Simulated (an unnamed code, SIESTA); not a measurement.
# Ni3Fe (P1, 4 atoms in the cell) computed with different codes at matched settings

Self-consistent single point, at a second geometry (atoms moved at random). First geometry:

```
Ni3Fe
1.0
    3.58763     0.00000     0.00000
    0.00000     3.58763     0.00000
    0.00000     0.00000     3.58763
Fe Ni
1 3
Direct
  0.00000   0.00000   0.00000
  0.00000   0.50000   0.50000
  0.50000   0.00000   0.50000
  0.50000   0.50000   0.00000
```
Moments meant for the start (each program seeds them in its own way; μB, in the order of the atoms Fe Ni Ni Ni): 3.0 0.5 0.5 0.5.

Second geometry:
```xyz
4
Lattice="3.5876 0.0000 0.0000 0.0000 3.5876 0.0000 0.0000 0.0000 3.5876" Properties=species:S:1:pos:R:3 pbc="T T T"
Fe    -0.0362     0.0533    -0.0109
Ni     0.0359     1.7792     1.7653
Ni     1.8448     0.0032     1.8169
Ni     1.7432     1.7519     0.0163
```
Moments meant for the start (each program seeds them in its own way; μB, in the order of the atoms Fe Ni Ni Ni): 3.0 0.5 0.5 0.5.

Shared settings, as the unnamed code writes them: kpoints.mp_grid.grid = 7 7 7; scf.occupations.method = fermi_dirac; scf.occupations.width = 0.05 eV. Potentials and cutoffs stand in the table.

```csv
code,model,ΔF from the first geometry (meV/atom),pressure (GPa),largest force (eV/Å),size of the net moment (μB/atom),cutoff
unnamed code,"PBE, default PAW files",15.2,-5.44,0.634,1.25,default
SIESTA,"GGA PBE, numerical atomic orbitals DZP, PseudoDojo PBE standard norm-conserving potentials (rewritten from UPF to PSML)",12.3,-8.03,0.542,1.26,grid 400 Ry
```

Size of the force on each atom (eV/Å): Sizes of forces hide their directions.

| code | Fe1 | Ni2 | Ni3 | Ni4 |
|---|---|---|---|---|
| unnamed code | 0.562 | 0.469 | 0.437 | 0.634 |
| SIESTA | 0.425 | 0.377 | 0.354 | 0.542 |

On the unnamed code's run: the magnetic order is the one reached from the typed start; others were not searched systematically.

The spread over the programs that give each value: ΔF from the first geometry within 2.9 meV/atom; pressure within 2.59 GPa; largest force within 0.092 eV/Å; size of the net moment within 0.01 μB/atom.

SIESTA uses small atom-centred bases, whose incompleteness enters pressures, forces and empty levels differently from a plane-wave cutoff. The unnamed code's pressure is given at a fixed set of plane waves, as the other plane-wave codes print theirs; with its correction for the finite basis it is -5.38 GPa.

The starting cell has typed, rounded lattice constants, without a prior relaxation at this level. Its lattice was rescaled by a random factor within 2.5 % of one. For this run, on top of that: atoms moved at random.

Keys are those of the unnamed code.
